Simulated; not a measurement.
Partial pair distribution functions of a relaxed model of amorphous Si36N48, broadened by 0.06 Å; density 2.89 g/cm³. Method: PBE, scalar-relativistic without spin-orbit coupling (plane waves to 420 eV, PAW).

It comes from a melt-quench run on a machine-learned potential (CHGNet), relaxed afterwards by DFT. N atoms were pushed apart under 1.9 Å during the dynamics, to hinder bonds among them. The hot cell started wider than the set density and was brought back towards it in steps. It is the lowest in DFT energy of 2 quenches. It is a model cell: composition and starting density were chosen by hand, and all elements were melted together. No dispersion term was used. Its density started from a set value of 2.89 and ended at 2.89 g/cm³. Cooling (nominally 300 K/ps over its main leg) ran many orders faster than in experiment, which tends to leave more defects and strain. Values belong to this one cell and scatter from quench to quench. The volume was held where the preparation left it, at a PBE pressure of -0.6 GPa (tension). Stress components on the final sampling reach 5.1 GPa.

```json
[
 {"r (Å)": "1.45", "g Si-N": "0.00", "g Si-Si": "0.00", "g N-N": "0.00"},
 {"r (Å)": "1.55", "g Si-N": "0.20", "g Si-Si": "0.00", "g N-N": "0.00"},
 {"r (Å)": "1.65", "g Si-N": "4.17", "g Si-Si": "0.00", "g N-N": "0.00"},
 {"r (Å)": "1.75", "g Si-N": "11.45", "g Si-Si": "0.00", "g N-N": "0.00"},
 {"r (Å)": "1.85", "g Si-N": "4.36", "g Si-Si": "0.00", "g N-N": "0.00"},
 {"r (Å)": "1.95", "g Si-N": "0.47", "g Si-Si": "0.00", "g N-N": "0.00"},
 {"r (Å)": "2.05", "g Si-N": "0.04", "g Si-Si": "0.00", "g N-N": "0.00"},
 {"r (Å)": "2.15", "g Si-N": "0.00", "g Si-Si": "0.00", "g N-N": "0.00"},
 {"r (Å)": "2.25", "g Si-N": "0.00", "g Si-Si": "0.02", "g N-N": "0.00"},
 {"r (Å)": "2.35", "g Si-N": "0.00", "g Si-Si": "0.50", "g N-N": "0.08"},
 {"r (Å)": "2.45", "g Si-N": "0.02", "g Si-Si": "1.28", "g N-N": "0.69"},
 {"r (Å)": "2.55", "g Si-N": "0.04", "g Si-Si": "0.65", "g N-N": "1.04"},
 {"r (Å)": "2.65", "g Si-N": "0.01", "g Si-Si": "0.14", "g N-N": "1.59"},
 {"r (Å)": "2.75", "g Si-N": "0.07", "g Si-Si": "0.58", "g N-N": "2.80"},
 {"r (Å)": "2.85", "g Si-N": "0.26", "g Si-Si": "2.16", "g N-N": "3.46"},
 {"r (Å)": "2.95", "g Si-N": "0.45", "g Si-Si": "3.81", "g N-N": "3.54"},
 {"r (Å)": "3.05", "g Si-N": "0.50", "g Si-Si": "3.76", "g N-N": "2.35"},
 {"r (Å)": "3.15", "g Si-N": "0.60", "g Si-Si": "2.31", "g N-N": "1.27"},
 {"r (Å)": "3.25", "g Si-N": "0.72", "g Si-Si": "1.20", "g N-N": "0.74"},
 {"r (Å)": "3.35", "g Si-N": "1.01", "g Si-Si": "0.72", "g N-N": "0.49"},
 {"r (Å)": "3.45", "g Si-N": "1.47", "g Si-Si": "0.43", "g N-N": "0.49"},
 {"r (Å)": "3.55", "g Si-N": "1.33", "g Si-Si": "0.19", "g N-N": "0.63"},
 {"r (Å)": "3.65", "g Si-N": "1.35", "g Si-Si": "0.21", "g N-N": "0.60"},
 {"r (Å)": "3.75", "g Si-N": "1.25", "g Si-Si": "0.35", "g N-N": "0.49"},
 {"r (Å)": "3.85", "g Si-N": "1.18", "g Si-Si": "0.48", "g N-N": "0.49"},
 {"r (Å)": "3.95", "g Si-N": "1.19", "g Si-Si": "0.53", "g N-N": "0.47"},
 {"r (Å)": "4.05", "g Si-N": "1.30", "g Si-Si": "0.76", "g N-N": "0.43"},
 {"r (Å)": "4.15", "g Si-N": "1.39", "g Si-Si": "0.72", "g N-N": "0.62"},
 {"r (Å)": "4.25", "g Si-N": "1.63", "g Si-Si": "0.71", "g N-N": "0.64"},
 {"r (Å)": "4.35", "g Si-N": "1.65", "g Si-Si": "0.77", "g N-N": "0.63"},
 {"r (Å)": "4.45", "g Si-N": "1.64", "g Si-Si": "0.77", "g N-N": "0.85"},
 {"r (Å)": "4.55", "g Si-N": "1.25", "g Si-Si": "1.08", "g N-N": "0.95"},
 {"r (Å)": "4.65", "g Si-N": "0.92", "g Si-Si": "1.23", "g N-N": "1.04"},
 {"r (Å)": "4.75", "g Si-N": "0.69", "g Si-Si": "1.32", "g N-N": "0.93"},
 {"r (Å)": "4.85", "g Si-N": "0.52", "g Si-Si": "1.39", "g N-N": "0.99"},
 {"r (Å)": "4.95", "g Si-N": "0.63", "g Si-Si": "1.07", "g N-N": "1.41"}
]
```

Within 2.08 Å each Si has 3.97 N neighbours on average.
